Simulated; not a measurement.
Impurities on the Mo site of bcc Mo. The bounds on chemical potentials count only the phases computed here; "not settled" covers levels within 0.1 eV of a band edge and carriers that are partly localised.

Calculation: PBE, PAW (plane waves to 420 eV). Cell and caveats: 54-site cell; 4×4×4 shifted k-points; no spin–orbit coupling; no Hubbard U; not converged in cell size; the relaxation kept the symmetry of the starting site.

```json
[
 {"impurity": "Ru", "neighbours in the neutral state (Å)": "Mo 2.75, Mo 2.75, Mo 2.75, Mo 2.75, Mo 2.75, Mo 2.75, Mo 2.75, Mo 2.75 (the shell may go on)", "moment (μB)": "not spin-polarised", "E_f of the neutral state (eV; limit and bounding phases)": "0.47 (elements)"},
 {"impurity": "Cr", "neighbours in the neutral state (Å)": "Mo 2.71, Mo 2.71, Mo 2.71, Mo 2.71, Mo 2.71, Mo 2.71, Mo 2.71, Mo 2.71 (the shell may go on)", "moment (μB)": "0.0", "E_f of the neutral state (eV; limit and bounding phases)": "0.34 (elements)"},
 {"impurity": "Al", "neighbours in the neutral state (Å)": "Mo 2.77, Mo 2.77, Mo 2.77, Mo 2.77, Mo 2.77, Mo 2.77, Mo 2.77, Mo 2.77 (the shell may go on)", "moment (μB)": "not spin-polarised", "E_f of the neutral state (eV; limit and bounding phases)": "-0.49 (elements)"},
 {"impurity": "Cu", "neighbours in the neutral state (Å)": "Mo 2.76, Mo 2.76, Mo 2.76, Mo 2.76, Mo 2.76, Mo 2.76, Mo 2.76, Mo 2.76 (the shell may go on)", "moment (μB)": "not spin-polarised", "E_f of the neutral state (eV; limit and bounding phases)": "1.04 (elements)"},
 {"impurity": "P", "neighbours in the neutral state (Å)": "Mo 2.72, Mo 2.72, Mo 2.72, Mo 2.72, Mo 2.72, Mo 2.72, Mo 2.72, Mo 2.72 (the shell may go on)", "moment (μB)": "not spin-polarised", "E_f of the neutral state (eV; limit and bounding phases)": "1.41 (Mo3P (I-42m))"},
 {"impurity": "W", "neighbours in the neutral state (Å)": "Mo 2.74, Mo 2.74, Mo 2.74, Mo 2.74, Mo 2.74, Mo 2.74, Mo 2.74, Mo 2.74 (the shell may go on)", "moment (μB)": "not spin-polarised", "E_f of the neutral state (eV; limit and bounding phases)": "-0.01 (elements)"},
 {"impurity": "S", "neighbours in the neutral state (Å)": "Mo 2.71, Mo 2.71, Mo 2.71, Mo 2.71, Mo 2.71, Mo 2.71, Mo 2.71, Mo 2.71 (the shell may go on)", "moment (μB)": "not spin-polarised", "E_f of the neutral state (eV; limit and bounding phases)": "2.43 (bulk 2H MoS2)"}
]
```
